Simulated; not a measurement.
CsICl2 (R-3m, No. 166, 4 atoms in the cell; start mp-22990) was calculated with PBEsol (plane waves, PAW).

Numerical settings: plane-wave cutoff 500 eV, 8×8×8 k mesh, Fermi–Dirac smearing 0.05 eV, scalar-relativistic PAW data made under PBE.

Cell (relaxed at this level):

```
CELL_PARAMETERS angstrom
      3.10942     1.79522     4.10727
     -3.10942     1.79522     4.10727
      0.00000    -3.59045     4.10727
ATOMIC_POSITIONS crystal
  Cs 0.00000 0.00000 0.00000
  I  0.50000 0.50000 0.50000
  Cl 0.70629 0.70629 0.70629
  Cl 0.29371 0.29371 0.29371
```

Q: Give the computed band gap.

A: 
band gap: 2.18 eV (on the SCF k mesh)

Note: the relaxation could not lower the start's symmetry, so the cell can be a saddle point above a distorted one.

Spin–orbit coupling is not included.

A start named mp-… is a Materials Project structure, which need not be a measured phase.
